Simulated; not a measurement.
Worked example: self-consistent single point of the (101) slab of AlNi (cut from a parent of space group no. 221; 10 atoms in the cell).

Level of theory: PBE, PAW files (plane waves).

```xyz
10
Lattice="2.8597 0.0000 0.0000 0.0000 4.0442 0.0000 0.0000 0.0000 20.0885" Properties=species:S:1:pos:R:3 pbc="T T T"
Al     1.3847     0.4126     5.9756
Al     1.4439     2.4203     7.9772
Al     1.4115     0.3568    10.0948
Al     1.4021     2.3827    12.0725
Al     1.4985     0.4233    14.0799
Ni     0.0472     2.4048     6.0160
Ni    -0.0401     0.3829     7.9992
Ni     0.0114     2.4175    10.0657
Ni    -0.0238     0.3739    12.1107
Ni     0.0137     2.4245    14.0511
```

Reference input (self-consistent single point, DFT, PBE, plane waves, PAW files): basis.ecutwfc = 30.9 Ry; kpoints.mp_grid.grid = 7 5 1; hamiltonian.xc = pbe; hamiltonian.pseudopotentials = {kind: paw} (the program's default PAW files); scf.occupations.method = cold; scf.occupations.width = 0.02 Ry; efield.axis = 3; efield.dipole_correction = true. This run's input differs from it in these lines:

Input:
```diff
@@ -17,3 +17,3 @@
 basis:
-  ecutwfc: 30.9 Ry
+  ecutwfc: 46.3 Ry
 kpoints:
```

Output (repeated stretches shortened):

```
SCF iter   1: F=—  HF=-31895.618851 eV  |F-HF|=—  |Δ(HF+E_count)|=         —  Δρ=1.03e-1  dr2=3.67e1  ethr=3.10e-3  p=0.000 e·Å  D=5.90e-7 V/Å  ΔV_dip=-0.00 eV  dr2_dipole=4.81e-3  V_vac-E_F(+/−)=9.04/9.04 eV  ⟨swp⟩=9.4  Hψ=6028  notcnv=0
all-band conjugate gradients solve this SCF's bands
efield: sawtooth ramp at fractional position 0.9492 (placed from the atoms, in the widest stretch of the axis that holds none …
   [... lines left out ...]
WARN: efield: at this solve's end the planar-averaged density reaches 7.11e-5 e/Å³ inside the ramp window [0.8994, 0.0990] (bound 1e-5 e/Å³) …
SCF 1 converged in 13 iterations: F = -31890.230092 eV  dr2 = 7.01e-8
Stability not checked (fill_not_monotonic)
Free energy (F): -31890.230092 eV
Internal energy: -31890.216164 eV  (E = F + TS)
E sigma→0 (E₀):  -31890.225449 eV
Entropy (-TS):   -0.013928 eV (-1.393 meV/atom)
Fermi energy:    4.799896 eV
Dipole field:    D = -0.000428 V/Å  (p = -0.000549 e·Å, saw-weighted, corrected)
Work function:   Φ+ = 4.8631 eV   Φ− = 4.8550 eV
Levels:          The Fermi level and band energies are counted from a zero that moves with the ramp; work functions are not
   [... lines left out ...]
  atom   4  Al     0.17634722     0.15378309     0.28450415
  atom   5  Al    -0.40665243    -0.19559472     0.94183722
  atom   6  Ni    -0.41719315     0.19956833     0.14171245
  atom   7  Ni     0.25824252     0.09772530     0.55740094
  atom   8  Ni    -0.20549374    -0.25776625    -0.27146664
  atom   9  Ni     0.23306605    -0.06843917    -0.56599976
  atom  10  Ni     0.08591401     0.10486148    -0.17680910
```

The run converged in 13 iterations. Against the reference run the free energy falls by 1.8 meV/atom and the largest force stays at 1.044 eV/Å.

The starting cell comes from a database of computed structures (which also holds hypothetical and non-ambient phases and stackings), without a prior relaxation at this level. The slab is cut from that crystal, and its faces are unrelaxed. Its atoms were displaced at random. Spin polarisation is off. Forces in this geometry exceed 1 eV/Å.

Cost on one core of a shared machine: roughly 50 s.
